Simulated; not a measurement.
The parent structure is AgI in the rock salt structure (space group Fm-3m, No. 225; a = 6.031 Å; a model cell, its experimental status unchecked).

It is then changed as follows: cell and atoms relaxed at a pressure of 0.7 GPa.

Levels (PAW): PBE-D3(BJ) (420 eV, no SOC); HSE06 (420 eV, scalar-relativistic without spin-orbit coupling); PBE+SOC (420 eV, noncollinear with spin-orbit coupling).

At the geometry relaxed with PBE-D3(BJ), these levels gave the following band gaps, in shuffled order: (a) 1.63 eV, (b) 0.27 eV, (c) 0.51 eV.

Problem. Match each gap to its level.

Solution. (a) HSE06; (b) PBE+SOC; (c) PBE-D3(BJ).

Single points use the geometry relaxed with PBE-D3(BJ). HSE06 was sampled on its mesh, a few special points and the semilocal edge points, so its gap is an upper bound. Differences between runs with and without spin-orbit coupling are approximate. With I present, leaving out spin-orbit coupling can change the band edges. Load acts through the strain it causes; cell and atoms are relaxed under it. Stability against distortions was not tested. The base started in Pnma and relaxed to Fm-3m at this level. This is not the structure that AgI has at room temperature and ambient pressure. The zero or small gap of AgI under pressure 0.7 GPa can change with the level of theory.
